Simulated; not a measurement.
Consider HfO₂ (space group Pca2_1, No. 29; a = 5.228 Å, b = 5.017 Å, c = 5.042 Å).

Level of theory: PBEsol (PAW, no spin-orbit coupling).

Base values:

Gap character: indirect, Γ → k = (0.200, -1/2, 0.400) in the run's primitive reciprocal basis

Now apply this change: every lattice vector is shortened by 4.59 %; the atoms relax in the strained cell.

Predict the new energy relative to the base.

The energy grows by 161 meV/atom.

Estimate the effect on the gap character.

The gap character changes from indirect, Γ → k = (0.200, -1/2, 0.400) in the run's primitive reciprocal basis to direct at Y.

How does this affect the largest internal atomic displacement?

The largest internal atomic displacement is 0.293 Å.

What does the calculation give for the hole mass after the change?

The hole mass amounts to 0.69 mₑ along a, 1.7 mₑ along b, 2.1 mₑ along c (at Y).

With Hf present, leaving out spin-orbit coupling can change the band edges. Effective masses come from finite differences of ±0.01 Å⁻¹. Stability against distortions was not tested. This is not the structure that HfO2 has at room temperature and ambient pressure.
